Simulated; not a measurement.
# What x(Zr) = 0.25, 4 atoms, P4/mmm does to Nb

Start from Nb in the bcc (W type) structure (space group Im-3m, No. 229; a = 3.271 Å).

The other end (x = 1) is Zr in the bcc (W type) structure (space group Im-3m, No. 229; a model cell): 21.81 Å³/atom, gap zero; this end may not be an ambient phase.

Perturbation: Zr replaces 25.0 % of the Nb, ordered in a cell of 4 atoms (starting symmetry P4/mmm) and fully relaxed.

The values are results of DFT with PBEsol, PAW potentials and a 420 eV plane-wave cutoff, without spin-orbit coupling, not measurements. k-mesh 10×10×14 (Γ-centred); smearing 0.05 eV (Fermi–Dirac), for the changed cell.

```json
[
 {"quantity": "volume per atom", "base": "17.50 Å³", "changed": "18.43 Å³", "shift": "+0.93 Å³"},
 {"quantity": "density", "base": "8.81 g/cm³", "changed": "8.33 g/cm³", "shift": "-0.48 g/cm³"},
 {"quantity": "shortest interatomic distance", "base": "2.833 Å", "changed": "2.882 Å", "shift": "+0.049 Å"},
 {"quantity": "band gap", "base": "zero", "changed": "zero", "shift": "–"},
 {"quantity": "mixing energy (to 0.01 eV only: unlike meshes or grids)", "base": "–", "changed": "+0.07 eV/atom", "shift": "–"},
 {"quantity": "deviation of the volume from the linear (Vegard-type) interpolation", "base": "–", "changed": "-0.8 %", "shift": "–"}
]
```

Cost of the whole job for the changed cell (relaxation, final SCF and bands): roughly 110 core-seconds.

These are small ordered cells, not random alloys; other orderings at the same x differ. No phonon test of stability was made. The final runs are not spin-polarised. An odd electron count without spin: ZrNb3. This is not the structure that Zr has at room temperature and ambient pressure.
